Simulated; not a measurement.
Start from Ge in the diamond structure (space group Fd-3m, No. 227; a = 5.700 Å). Axes: x, y, z lie along the cube axes.

Calculations: PBE-D3(BJ) (PAW; 420 eV plane waves; scalar-relativistic without spin-orbit coupling).

One change was made to it. Results:

```json
[
 {"quantity": "volume per atom", "base": "23.15 Å³", "after": "21.73 Å³"},
 {"quantity": "space group", "base": "Fd-3m (No. 227)", "after": "Imma (No. 74)"},
 {"quantity": "energy relative to the base (free energy F)", "base": "0 meV/atom", "after": "+46 meV/atom"},
 {"quantity": "pressure", "base": "0.0 GPa", "after": "4.7 GPa"}
]
```

### Question
Name the change that was made.
(A) strain tensor (xx, yy, zz, yz, xz, xy) = (−0.74, +0.17, +0.70, −0.94, −0.27, +1.33) %
(B) isotropic strain −1.91 %
(C) biaxial strain −4.50 %, plane normal [110], with the cell relaxed along the normal

### Answer
C, biaxial strain −4.50 %, plane normal [110]. For comparison, the energy relative to the base in the other runs: isotropic strain −1.91 % gives +16 meV/atom; strain tensor (xx, yy, zz, yz, xz, xy) = (−0.74, +0.17, +0.70, −0.94, −0.27, +1.33) % gives +4.9 meV/atom.

Without a gap, the k-mesh and 0.05 eV smearing of these runs leave anisotropic stresses uncertain by several tenths of a GPa, and small strain energies with them. Relaxations keep the symmetry of their start, so a distortion to a lower symmetry or another phase is not found. The cell may lie outside the range where this phase exists. The base started in C2/m and relaxed to Fd-3m at this level.
